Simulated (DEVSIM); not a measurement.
DEVSIM, 1D drift-diffusion, Boltzmann statistics, complete ionisation; no tunnelling, impact ionisation, image-force lowering or self-heating.

Structure: abrupt In0.49Ga0.51P p-n junction, at 250 K.

```
layer (left to right)       material  thickness (μm)  Nd (cm⁻³)  Na (cm⁻³)  τn (s)  τp (s)
---------------------  -------------  --------------  ---------  ---------  ------  ------
1                      In0.49Ga0.51P           0.590          -     7.5e16  1.6e-9  1.6e-9
2                      In0.49Ga0.51P            8.10     2.2e17          -  1.6e-9  1.6e-9
```

Left contact: ohmic. Right contact: ohmic. Voltage is applied to the left contact. Recombination: SRH at mid-gap, radiative, Auger. Mobility is μmin + (μ − μmin)/(1 + (N/Nref)^α).

The device is made up for the run: typed textbook-type constants, with dimensions and the other settings drawn at random. Values at 300 K; Nc and Nv go as T^1.5, mobilities as T to minus their exponent, the gap by Varshni's rule with the affinity fixed.

| parameter | In0.49Ga0.51P |
|---|---|
| gap (eV) | 1.89 |
| affinity (eV) | 4 |
| permittivity | 11.8 |
| Nc (cm⁻³) | 9e17 |
| Nv (cm⁻³) | 1.3e19 |
| μn (cm²/Vs) | 1500 |
| μp (cm²/Vs) | 80 |
| μn,min | 400 |
| μp,min | 15 |
| Nref,n | 2e16 |
| Nref,p | 1.5e17 |
| αn | 0.7 |
| αp | 0.8 |
| T exponent of μn | 1.66 |
| T exponent of μp | 2 |
| B (cm³/s) | 1e-10 |
| Cn (cm⁶/s) | 3e-30 |
| Cp (cm⁶/s) | 3e-30 |
| Varshni α (eV/K) | 0.0005 |
| Varshni β (K) | 250 |

One input was changed, with this effect: dark forward voltage at 100 A/cm² 1.681 → 1.589 V; dark forward voltage at 1 A/cm² 1.574 → 1.471 V; potential step across the device at zero bias 1.780 → 1.704 V; largest field in the device at zero bias 170000 → 41000 V/cm.

### Question
Which change was it?
A. Auger recombination switched off
B. doping Na of layer 1 7.5e+16 → 2.2e+15 cm^-3
C. constant mobility in place of the doping-dependent one
D. thickness of layer 1 0.59 → 0.12 μm

### Answer
B, doping Na of layer 1 7.5e+16 → 2.2e+15 cm^-3
